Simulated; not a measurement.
Base system: MgS in the rock salt structure (space group Fm-3m, No. 225; a = 5.203 Å).

The other end (x = 1) is MgSe in the rock salt structure (space group Fm-3m, No. 225): 20.48 Å³/atom, gap 2.48 eV.

Calculations: r2SCAN, no spin-orbit coupling.

Before the change:

| Quantity | Value |
|---|---|
| Valence-band top at Γ | 0.00, 0.00, 0.00 eV |
| Electron mass | 0.53 mₑ along k, 0.31 mₑ across (at X) |

Modification: Se replaces 75.0 % of the S, ordered in a cell of 8 atoms (starting symmetry P4/mmm) and fully relaxed.

Starting cell:

```
CELL_PARAMETERS angstrom
      0.00000    -2.70364    -2.70364
      0.00000    -2.70364     2.70364
    -10.81454     0.00000     0.00000
ATOMIC_POSITIONS crystal
  Se 0.00000 0.00000 0.00000
  Se 0.50000 0.50000 0.75000
  S  0.00000 0.00000 0.50000
  Se 0.50000 0.50000 0.25000
  Mg 0.00000 0.00000 0.75000
  Mg 0.50000 0.50000 0.50000
  Mg 0.00000 0.00000 0.25000
  Mg 0.50000 0.50000 0.00000
```

Question: What does the calculation give for the mean first-shell distances after the change?

Answer: The mean first-shell distances amounts to S–Mg 2.673 Å (end compound 2.602 Å), Se–Mg 2.715 Å (end compound 2.736 Å).

Question: What happens to the valence-band top at Γ?

Answer: The valence-band top at Γ (three highest levels, from the VBM) goes from 0.00, 0.00, 0.00 eV to 0.00, 0.00, -0.02 eV.

Question: Estimate the effect on the mixing energy.

Answer: The mixing energy is +12 meV/atom.

Question: Estimate the effect on the electron mass.

Answer: The electron mass changes from 0.53 mₑ along k, 0.31 mₑ across (at X) to 0.27 mₑ along c, 0.34 mₑ across (at M).

These are small ordered cells, not random alloys; other orderings at the same x differ. Effective masses come from finite differences of ±0.01 Å⁻¹. Along k means along the line from Γ to the band edge. Stability against distortions was not tested.
